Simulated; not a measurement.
Start of a relaxation of (Ca,Sr)ZrO3 alloy cell Ca3SrZr4O12 (GdFeO3-type perovskite start), prepared with a machine-learned potential:

```xyz
20
Lattice="0.0003 0.0000 5.7037 5.8508 0.0000 0.0003 0.0000 8.1555 0.0000" Properties=species:S:1:pos:R:3 pbc="T T T"
Ca     3.2028     2.0389     0.0822
Ca     2.6688     6.1166     5.6485
Ca     5.5588     6.1166     2.9158
Sr     0.2246     2.0389     2.8037
Zr     0.0017    -0.0248     0.0030
Zr     2.9203    -0.0189     2.8490
Zr     2.9203     4.0967     2.8490
Zr     0.0017     4.1025     0.0030
O      1.7603     3.6485     1.1198
O      4.1247     4.5526     4.5417
O      1.1669     4.5275     3.9765
O      4.6305     3.7120     1.6770
O      4.6305     0.3657     1.6770
O      1.1669     7.7058     3.9765
O      4.1247     7.6806     4.5417
O      1.7603     0.4292     1.1198
O      5.6005     2.0389     5.2329
O      0.2672     6.1166     0.6145
O      3.1449     6.1166     2.2551
O      2.7836     2.0389     3.4493
```

Level of theory: PBE (plane waves to 420 eV, PAW). No spin–orbit coupling. Its k-point mesh 4×4×3, Fermi–Dirac width 0.01 eV.

Held fixed: nothing of the cell; free forces relaxed under 0.03 eV/Å.

Question: What does it relax into, and how much energy is released?

Answer: The energy falls by 0.040 eV, and the end has space group Pm, which the start had and the run cannot lower.

```xyz
20
Lattice="-0.0034 0.0000 5.6676 5.8238 0.0000 -0.0035 0.0000 8.1181 0.0000" Properties=species:S:1:pos:R:3 pbc="T T T"
Ca     3.1923     2.0295     0.0780
Ca     2.6545     6.0886     5.6120
Ca     5.5187     6.0886     2.8960
Sr     0.2290     2.0295     2.7780
Zr     0.0035    -0.0252     0.0044
Zr     2.9006    -0.0184     2.8302
Zr     2.9006     4.0774     2.8302
Zr     0.0035     4.0842     0.0044
O      1.7498     3.6231     1.1152
O      4.1035     4.5331     4.5066
O      1.1576     4.4981     3.9518
O      4.6091     3.7087     1.6616
O      4.6091     0.3503     1.6616
O      1.1576     7.6790     3.9518
O      4.1035     7.6441     4.5066
O      1.7498     0.4359     1.1152
O      5.5814     2.0295     5.2054
O      0.2640     6.0886     0.6045
O      3.1096     6.0886     2.2450
O      2.7858     2.0295     3.4193
```
